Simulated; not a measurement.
Start of a relaxation of (AlAs)7/(GaP)7 zinc blende (110) superlattice on AlAs:

```xyz
28
Lattice="4.0512 0.0000 0.0000 0.0000 5.7272 0.0000 0.0000 0.0000 27.4331" Properties=species:S:1:pos:R:3 pbc="T T T"
Al     0.0000     0.0000     0.0000
As     2.0256     1.4318     0.0000
Al     2.0256     2.8636     2.0256
As     0.0000     4.2954     2.0256
Al     0.0000     0.0000     4.0512
As     2.0256     1.4318     4.0512
Al     2.0256     2.8636     6.0768
As     0.0000     4.2954     6.0768
Al     0.0000     0.0000     8.1024
As     2.0256     1.4318     8.1024
Al     2.0256     2.8636    10.1280
As     0.0000     4.2954    10.1280
Al     0.0000     0.0000    12.1537
As     2.0256     1.4318    12.1537
Ga     2.0256     2.8636    14.1132
P      0.0000     4.2954    14.1132
Ga     0.0000     0.0000    16.0066
P      2.0256     1.4318    16.0066
Ga     2.0256     2.8636    17.9000
P      0.0000     4.2954    17.9000
Ga     0.0000     0.0000    19.7934
P      2.0256     1.4318    19.7934
Ga     2.0256     2.8636    21.6868
P      0.0000     4.2954    21.6868
Ga     0.0000     0.0000    23.5802
P      2.0256     1.4318    23.5802
Ga     2.0256     2.8636    25.4736
P      0.0000     4.2954    25.4736
```

Level of theory: PBE (plane waves to 420 eV, PAW). No spin–orbit coupling. Its k-point mesh 6×4×1, Fermi–Dirac width 0.01 eV.

Held fixed: cell quantities a, b, angles; free forces relaxed under 0.02 eV/Å.

### Question
What does it relax into, and how much energy is released?

### Answer
The energy falls by 0.108 eV, and the end has space group Pmm2, which the start had and the run cannot lower.

```xyz
28
Lattice="4.0512 0.0000 0.0000 0.0000 5.7272 0.0000 0.0000 0.0000 27.5776" Properties=species:S:1:pos:R:3 pbc="T T T"
Al     0.0000    -0.0355     0.0057
As     2.0256     1.4112     0.0337
Al     2.0256     2.8359     2.0624
As     0.0000     4.2728     2.0490
Al     0.0000    -0.0267     4.0801
As     2.0256     1.4049     4.0860
Al     2.0256     2.8380     6.1088
As     0.0000     4.2698     6.1088
Al     0.0000    -0.0267     8.1376
As     2.0256     1.4049     8.1317
Al     2.0256     2.8359    10.1553
As     0.0000     4.2728    10.1687
Al     0.0000    -0.0355    12.2120
As     2.0256     1.4112    12.1840
Ga     2.0256     2.9143    14.1773
P      0.0000     4.2931    14.1547
Ga     0.0000     0.0450    16.0632
P      2.0256     1.4397    16.0747
Ga     2.0256     2.9077    17.9847
P      0.0000     4.3080    17.9803
Ga     0.0000     0.0428    19.8976
P      2.0256     1.4439    19.8976
Ga     2.0256     2.9077    21.8105
P      0.0000     4.3080    21.8150
Ga     0.0000     0.0450    23.7320
P      2.0256     1.4397    23.7205
Ga     2.0256     2.9143    25.6180
P      0.0000     4.2931    25.6405
```
